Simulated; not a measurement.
The reference is PbI₂ (space group P6_3/mmc, No. 194; a = 4.3977 Å, c = 14.8453 Å; a hypothetical phase, not in the database extracts checked).

Method: DFT with PBE-D3(BJ), PAW potentials and a 420 eV plane-wave cutoff, no spin-orbit coupling, earlier PAW set.

For the base:

```
Property                 Value
-------------  ---------------
Gap character  indirect, Γ → K
```

Γ is meant loosely here: the undoped valence-band maximum lies slightly off Γ towards K, only about 2 meV above the level at Γ itself.

One thing is altered: hole doping at 2.0×10^21 cm⁻³ (0.497 per cell), with a uniform compensating background at fixed cell and a 300 K Fermi–Dirac width.

Q: Estimate the effect on the Fermi level from band edge, largest internal atomic displacement and gap character.

A: The Fermi level relative to the doped band's edge (positive inside the band; to 0.05 eV) is +0.15 eV; the largest internal atomic displacement is 0.011 Å; the gap character remains indirect, Γ → K.

Charged cell with a jellium background: band edges are those of the host's band count, energies are not comparable with the neutral cell, and many-body gap narrowing is missing. Spin-orbit coupling, missing from the scalar runs, can matter with I and Pb. No phonon test of stability was made.
